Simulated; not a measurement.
Output of an unnamed-code run (abridged):

```
WARN the atoms were moved onto the symmetric positions of the space group found under crystal.symmetry.tolerance 1.0e-5 (fractional …
WARN dft: RAYON_NUM_THREADS=1 ignored (pool sized by the plan → 1); use --threads N
Pseudopotentials: kind: paw
Pseudopotential: V, paw, valence charge 13
Pseudopotential: Si, paw, valence charge 4
Crystal: 9 atoms, lattice volume = 115.223 Å³
Basis set: ecut = 420 eV, 2271 PW (Γ), exchange–correlation on 64×64×90 points (8 copies of the dense FFT grid, shifted against one another)
Bands: 41, of which v1, the nominal top of the filled ones, is band 32 counted from 1 (31 counted from 0)
Symmetry: 12 space group operations
Space group: P6222 (ITA 180), of the structure as read, at distance tolerance 4.9e-5 Å
k-points: 24 of 196 (time reversal used)
Initial density: superposition of atomic densities (chi_scale 0.1, normalization cell, long waves kept (reshape's long-wave potential 0.00 eV rms))
Initial wavefunctions: pseudopotential atomic-orbital guess
Eigensolver: davidson
Functional: x = pbe(κ = 0.804, μ = 0.2195149727645171), c = pbe(β = 0.06672455060314922)
SCF iter   1: F=—  HF=-12557.390379 eV  |F-HF|=—  |Δ(HF+E_count)|=         —  Δρ=4.14e-2  dr2=3.09e0  ethr=3.10e-3  ⟨swp⟩=7.0  Hψ=4279  notcnv=0
all-band conjugate gradients solve this SCF's bands
preconditioner: auto → Kerker (q_TF=auto, 2.467 Å⁻¹)
SCF iter   2: F=—  HF=-12556.906575 eV  |F-HF|=—  |Δ(HF+E_count)|=   4.84e-1  Δρ=2.60e-2  dr2=1.22e0  ethr=3.10e-3  ⟨swp⟩=1.9  Hψ=1256  notcnv=0
SCF iter   3: F=—  HF=-12556.545808 eV  |F-HF|=—  |Δ(HF+E_count)|=   3.61e-1  Δρ=2.77e-3  dr2=7.56e-3  ethr=1.93e-3  ⟨swp⟩=2.6  Hψ=1695  notcnv=0
SCF iter   4: F=—  HF=-12556.545242 eV  |F-HF|=—  |Δ(HF+E_count)|=   5.65e-4  Δρ=5.36e-4  dr2=2.44e-4  ethr=1.20e-5  ⟨swp⟩=2.4  Hψ=1546  notcnv=0
SCF iter   5: F=—  HF=-12556.545165 eV  |F-HF|=—  |Δ(HF+E_count)|=   7.74e-5  Δρ=1.04e-4  dr2=9.06e-6  ethr=3.87e-7  ⟨swp⟩=2.2  Hψ=1689  notcnv=0
SCF iter   6: F=—  HF=-12556.545267 eV  |F-HF|=—  |Δ(HF+E_count)|=   1.02e-4  Δρ=4.84e-5  dr2=2.69e-6  ethr=1.44e-8  ⟨swp⟩=2.0  Hψ=1749  notcnv=0
SCF iter   7: F=—  HF=-12556.545266 eV  |F-HF|=—  |Δ(HF+E_count)|=   1.73e-7  Δρ=2.64e-5  dr2=8.90e-7  ethr=4.27e-9  ⟨swp⟩=2.8  Hψ=1864  notcnv=0
SCF iter   8: F=-12556.545266 eV  HF=-12556.545266 eV  |F-HF|=5.59e-8  |Δ(HF+E_count)|=   1.08e-7  Δρ=7.45e-6  dr2=7.48e-8  ethr=1.59e-10  ⟨swp⟩=4.5  Hψ=3836  notcnv=0
SCF 1 converged in 8 iterations: F = -12556.545266 eV  dr2 = 7.48e-8
SCF converged after 8 iterations
Free energy (F): -12556.545266 eV
Harris-Foulkes:  -12556.545266 eV  (|F-HF|=5.59e-8)
Internal energy: -12556.393537 eV  (E = F + TS)
E sigma→0 (E₀):  -12556.469402 eV
Entropy (-TS):   -0.151729 eV (-16.859 meV/atom)
Fermi energy:    14.002194 eV
--- Per-component energies (eV) ---
  E_band       = -359.520843
  E_kinetic    = 1153.670340
  E_local      = -4088.591029  (includes V_loc(G=0)·N_el)
  E_nonlocal   = 379.817783
  E_hartree    = 1793.978146
  E_xc         = -695.549349
  E_vxc        = -739.112711  (∫ρ·V_xc dr)
  E_paw        = -6449.162098  (= ΣΔE_a)
  E_vpaw       = -653.285797  (= ΣTr[D̂ρ^β])
  E_aug_tail   = 0.003364  (compensation charges beyond the density's cutoff)
  E_ewald      = -4650.560695
  E_smearing   = -0.151729  (= −TS)
  E_closure    = 0.000000  (closes the sum)
  Σ components = -12556.545266   (vs F -12556.545266, Δ=0.00e0)
--- Forces (eV/Å), atoms counted from 1 ---
  atom   1  V      0.00000000     0.00000000    -0.00000000
  atom   2  V      0.00000000    -0.00000000     0.00000000
  atom   3  V     -0.00000000     0.00000000    -0.00000000
  atom   4  Si    -0.00000000    -0.07022178    -0.00000000
  atom   5  Si     0.06081385    -0.03511089     0.00000000
  atom   6  Si     0.06081385     0.03511089    -0.00000000
  atom   7  Si     0.00000000     0.07022178     0.00000000
  atom   8  Si    -0.06081385     0.03511089    -0.00000000
  atom   9  Si    -0.06081385    -0.03511089     0.00000000
  max |Σ_I F_I| component: 5.55e-17 eV/Å
--- Stress (GPa, compression-positive) ---
       -0.554420      -0.000000      -0.000000
       -0.000000      -0.554420      -0.000000
       -0.000000      -0.000000       0.261489
  P = ⅓ Tr σ = -0.2825 GPa (-2.825 kbar)
  The stress holds the Pulay correction. Without it, at fixed plane waves, as pw.x and ABINIT print it: P = -0.3701 GPa
--- Band table (eV; the first three rows and the last of 24) ---
  k-point 0: bands = ["-49.9278", "-49.9128", "-49.9128", "-23.8857", "-23.8857", "-23.8639", "-23.8111", "-23.8031", "-23.8031", "-23.7577", "-23.7577", "-23.7298", "0.5159", "3.8544", "3.8544", "7.9767", "8.7374", "8.7374", "8.8065", "8.8065", [...]
  k-point 1: bands = ["-49.9265", "-49.9178", "-49.9092", "-23.9024", "-23.8619", "-23.8585", "-23.8237", "-23.8182", "-23.7865", "-23.7660", "-23.7483", "-23.7323", "0.7443", "2.4783", "5.4148", "8.1573", "8.4624", "8.7355", "8.9144", "9.1217", [...]
  k-point 2: bands = ["-49.9228", "-49.9228", "-49.9079", "-23.9084", "-23.8438", "-23.8438", "-23.8371", "-23.8371", "-23.7772", "-23.7723", "-23.7391", "-23.7391", "1.4142", "1.4142", "6.6662", "7.7281", "8.3612", "8.5872", "8.5872", "9.5637", [...]
  k-point 23: bands = ["-49.9226", "-49.9167", "-49.9139", "-23.8942", "-23.8840", "-23.8824", "-23.8080", "-23.8034", "-23.7878", "-23.7570", "-23.7515", "-23.7415", "3.1423", "3.3153", "4.0307", "5.0877", "5.3719", "6.7127", "9.1947", "9.2952", [...]
```

The structure:

```
CELL_PARAMETERS angstrom
      4.57062     0.00000     0.00000
     -2.28531     3.95828     0.00000
      0.00000     0.00000     6.36882
ATOMIC_POSITIONS crystal
  V  0.00000 0.50000 0.16667
  V  0.50000 0.00000 0.50000
  V  0.50000 0.50000 0.83333
  Si 0.83751 0.67501 0.50000
  Si 0.16250 0.83751 0.83333
  Si 0.32499 0.16250 0.16667
  Si 0.16250 0.32499 0.50000
  Si 0.83751 0.16250 0.83333
  Si 0.67501 0.83751 0.16667
```

Question: Write an input that gives this output.

Answer: Other spellings and defaults could give the same log, and not every line can be read from it. The input that was run (DFT, PBE, plane waves, PAW files):

Unnamed-code input:
```yaml
# VSi2
crystal:
  lattice:
    - [4.57062500, 0.00000000, 0.00000000]
    - [-2.28531200, 3.95827700, 0.00000000]
    - [0.00000000, 0.00000000, 6.36881900]
  atoms:
    - { symbol: V, position_ang: [-1.14265600, 1.97913850, 1.06147196] }
    - { symbol: V, position_ang: [2.28531250, 0.00000000, 3.18440950] }
    - { symbol: V, position_ang: [1.14265650, 1.97913850, 5.30734704] }
    - { symbol: Si, position_ang: [2.28531284, 2.67187656, 3.18440950] }
    - { symbol: Si, position_ang: [-1.17125652, 3.31507678, 5.30734704] }
    - { symbol: Si, position_ang: [1.11405565, 0.64320022, 1.06147196] }
    - { symbol: Si, position_ang: [0.00000016, 1.28640044, 3.18440950] }
    - { symbol: Si, position_ang: [3.45656952, 0.64320022, 5.30734704] }
    - { symbol: Si, position_ang: [1.17125735, 3.31507678, 1.06147196] }
basis:
  ecutwfc: 420.0
kpoints:
  mp_grid: { grid: [7, 7, 4] }
hamiltonian:
  xc: pbe
  pseudopotentials: { paw: { folder: ./paw }, kind: paw }
scf:
  occupations: { method: fermi_dirac, width: 0.1 }
output:
  forces: true
  eigenvalues: true
  stress: true
```

The starting cell comes from a database of computed structures (which also holds hypothetical and non-ambient phases and stackings), without a prior relaxation at this level. Its lattice was rescaled by a random factor within 2.5 % of one. Spin polarisation is off. The unnamed code's pressure includes its estimate of the finite-basis (Pulay) stress.

The unnamed code is a quantum-chemistry and plane-wave program.
